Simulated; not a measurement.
Defect migration in K2GeF6 (P-3m1): K vacancy, charge state -1. The step: one K atom jumps into the vacancy from a nearby K site; the atom moves 3.96 Å along (-0.30, -0.61, -0.53) of the unit cell; the moving atom starts with neighbours 2 F at 2.79, F at 2.81, 2 F at 2.90, 2 F at 2.94, 2 F at 2.99, 2 F at 3.01, F at 3.45; 2 Ge at 3.56 Å and ends with 2 F at 2.79, F at 2.81, 2 F at 2.90, 2 F at 2.94, 2 F at 2.99, 2 F at 3.01, F at 3.45; 2 Ge at 3.56 Å. A PBE band (plane-wave PAW, the Γ point alone, 72 host sites, 192 SCF runs with any check of the saddle's order, static, no finite-size correction) gives a forward barrier of 1.17 eV. The check of the saddle point's order was inconclusive, and it lies on a symmetry element of the cell, where a band can be held. The charge state is imposed; whether it is stable for some Fermi level was not computed. Forms of the defect that were not tried may lie lower.

Single points at the band's start and saddle point can refine it. Rough cost of one point, in units of the band's mean SCF on the same machine:

```json
[
 {"Level": "PBE, a 2×2×2 k-point mesh shifted by half a step along c", "Cost of one point": "about 10"},
 {"Level": "r2SCAN at 500 eV, the Γ point alone", "Cost of one point": "about 4"}
]
```

### Question
Which of these move the barrier by more than 0.1 eV, and how far does each move it?

### Answer
Not one does. PBE, a 2×2×2 k-point mesh shifted by half a step along c: +0.01 eV; r2SCAN at 500 eV, the Γ point alone: -0.08 eV. Each functional is compared with PBE at the same k-points.

The program is a first-principles code.
